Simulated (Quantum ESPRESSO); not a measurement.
Quantum ESPRESSO 7.5, DFT, PBE, plane waves, SSSP 1.1.2 efficiency PBE: W(110) slab of 6 layers, 1x1 (W6), unrelaxed, 6 atoms. Basis and mesh were picked for this test and aren't claimed converged.

* **cell**: 3.17, 2.74, 23.19 Å; 90, 90, 54.7°
* **task**: scf
* **k mesh**: 6×6×1
* **ecutwfc**: 45 Ry
* **ecutrho**: 360 Ry
* **occupations**: smearing
* **smearing**: mv
* **degauss**: 0.02 Ry
* **conv_thr**: 6e-09 Ry
* **tprnfor**: true
* **tstress**: false
* **k-point pools (-nk)**: 8
* **diagonalization**: david (default)
* **k-points computed**: 13
* **bands**: 50
* **electrons**: 84
* **G-vectors of the density**: 127827
* **FFT grid**: 40×32×270
* **symmetry operations**: 8

One run each.

All on 8 ranks. Base settings, kept where nothing else is said: mixing_mode = plain (default), mixing_beta = 0.7 (default), mixing_ndim = 8 (default). The settings tried:
- mixing_mode = TF, mixing_beta = 0.2
- mixing_beta = 1
- mixing_beta = 0.4
- mixing_mode = local-TF
- mixing_beta = 0.2
- mixing_mode = TF, mixing_beta = 1
- mixing_mode = local-TF, mixing_beta = 0.4
- the base settings
- mixing_mode = local-TF, mixing_beta = 0.1
- mixing_ndim = 4
- mixing_ndim = 16
- mixing_mode = TF, mixing_beta = 0.1
- mixing_mode = TF
- mixing_beta = 0.1
- mixing_ndim = 2
- mixing_mode = TF, mixing_beta = 0.4
- mixing_mode = local-TF, mixing_beta = 0.2

Q: Predict which of these converge in the fewest SCF iterations.

A: Fewest SCF iterations, with those close behind: mixing_mode = local-TF (13); mixing_beta = 0.2 (14); mixing_beta = 1 (16); mixing_ndim = 16 (16). Most among those that reach the base run's result: mixing_mode = TF, mixing_beta = 0.1 (41). No convergence: mixing_ndim = 2 (not converged after the 100 iterations allowed).

| setting | SCF iterations | end |
|---|---|---|
| mixing_mode = local-TF | 13 | converged |
| mixing_beta = 0.2 | 14 | converged |
| mixing_beta = 1 | 16 | converged |
| mixing_ndim = 16 | 16 | converged |
| the base settings | 17 | converged |
| mixing_beta = 0.4 | 17 | converged |
| mixing_mode = local-TF, mixing_beta = 0.4 | 17 | converged |
| mixing_mode = TF, mixing_beta = 1 | 18 | converged |
| mixing_mode = TF | 19 | converged |
| mixing_ndim = 4 | 20 | converged |
| mixing_beta = 0.1 | 21 | converged |
| mixing_mode = local-TF, mixing_beta = 0.2 | 25 | converged |
| mixing_mode = local-TF, mixing_beta = 0.1 | 26 | converged |
| mixing_mode = TF, mixing_beta = 0.4 | 27 | converged |
| mixing_mode = TF, mixing_beta = 0.2 | 36 | converged |
| mixing_mode = TF, mixing_beta = 0.1 | 41 | converged |
| mixing_ndim = 2 | 100 | not converged |
